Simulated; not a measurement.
# Band gap of ZnS (P3m1, No. 156, 32 atoms in the cell; start mp-556950; a measured phase of this formula has another space group) at several levels of theory

No measured value is used here.

```csv
level (code),value (eV)
LDA,2.14 (direct)
PBEsol,2.10 (direct)
r²SCAN,2.72 (direct)
r²SCAN+rVV10,2.72 (direct)
PBE0,4.14 (direct)
```

Computed values are for a static lattice.  PBE0: the gap is read on the k mesh or supercell of the run alone and can be too large. Values are at the level's own relaxed cell; PBE0 at the PBEsol cell. Cutoffs and k meshes differ between the levels. The program's density-functional and Hartree–Fock values are scalar-relativistic unless marked +SOC, with PAW data made under PBE.

A start named mp-… is a Materials Project structure, which need not be a measured phase.

The program is a first-principles code.
